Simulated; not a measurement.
**Nb: response to strain**

Take Nb in the bcc (W type) structure (space group Im-3m, No. 229; a = 3.3045 Å; relaxed with 0.1 eV smearing) as the base.

Strains are applied to the cell and any free atomic positions relax.

Calculations: plane-wave PAW DFT at the r2SCAN level (unnamed code 500 eV), no spin-orbit coupling.

Candidates:
(a) isotropic strain +2.00 %
(b) isotropic strain +1.50 %
(c) isotropic strain +1.00 %

Notes on the quantities. energy relative to the base: free energy F.

Q: Order them by energy relative to the base, highest first.

A: (a) isotropic strain +2.00 % (+33 meV/atom), (b) isotropic strain +1.50 % (+19 meV/atom), (c) isotropic strain +1.00 % (+8.6 meV/atom)

No phonon test of stability was made. The final runs are not spin-polarised.
